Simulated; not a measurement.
**Band gap of ZnSe2 (Pa-3, No. 205, 12 atoms in the cell; start mp-1102515) at several levels of theory**

No measured value is used here.

| level (code) | value (eV) |
|---|---|
| LDA | 0.63 (indirect) |
| PBEsol+SOC | 0.67 (indirect) |
| r²SCAN+SOC | (withheld) |
| dielectric-dependent PBEsol hybrid | 1.09 (indirect) |
| HSE06+SOC | (withheld) |
| PBE0 | 2.31 (indirect) |

Question: What belongs in the gaps?

Answer: 
- r²SCAN+SOC, value (eV): 1.12
- HSE06+SOC, value (eV): 1.65 (indirect)

Computed values are for a static lattice. Levels without +SOC have no spin–orbit coupling; where heavier elements are present it shifts gaps, mostly down, and can invert bands.  The dielectric-dependent PBEsol hybrid took an exact-exchange fraction of 0.071 (1/ε∞ as computed). Values are at the PBEsol cell. Cutoffs and k meshes differ between the levels. The program's density-functional and Hartree–Fock values are scalar-relativistic unless marked +SOC, with PAW data made under PBE.

A start named mp-… is a Materials Project structure, which need not be a measured phase.
